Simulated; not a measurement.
For HfS₂ (model structure, started from the anatase type, I4₁/amd, No. 141, 6 atoms in the cell), PBEsol (PAW) gives:

| Property | Value |
|---|---|
| lattice constant a | 5.002 Å |
| c axis length | 10.851 Å |
| enthalpy of formation | -1.474 eV/atom |

Task: What does PBE-D3(BJ) (plane waves, PAW) give for the same quantities?

Result: 
- lattice constant a: 5.022 Å (goes up by 0.4 %)
- lattice parameter c: 10.732 Å (falls by 1.1 %)
- formation enthalpy: -1.491 eV/atom (moves by -0.017 eV/atom)

Changes are worked out from the printed values.

Unless a cell is named, each level is at its own relaxed cell (PBEsol 22.63, PBE-D3(BJ) 22.56 Å³/atom).

Levels without +SOC leave out spin–orbit coupling, which shifts energies and cells of such heavy elements.

The program's density-functional and Hartree–Fock values are scalar-relativistic unless marked +SOC, with PAW data made under PBE.

A model structure was made by putting elements into a prototype or built by hand; it is no filed structure, need not be a known phase, and can be a saddle point held by its symmetry.
